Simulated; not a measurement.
Here is the system:

```xyz
3
Lattice="0.0000 3.0031 3.0332 3.0031 0.0000 3.0332 3.0031 3.0031 0.0000" Properties=species:S:1:pos:R:3 pbc="T T T"
Li     1.5016     1.5016     1.5166
Li     4.5047     4.5047     4.5498
Se     0.0000     0.0000     0.0000
```

No spin polarisation.

Level of theory: PBE, no SOC. Settings: 10×10×10 k-points, 0.05 eV Fermi–Dirac smearing.

Problem. Predict the pressure and gap character.

Solution. 
* **Pressure (mean of the normal stresses, compression positive)**: -0.33 GPa
* **Gap character**: indirect, Γ → X

The cells carry an imposed strain or load. No phonon test of stability was made. The cell was made from Li2Se in the anti-fluorite structure (space group Fm-3m, No. 225) by this change: uniaxial strain ε_zz = +1.00 %.
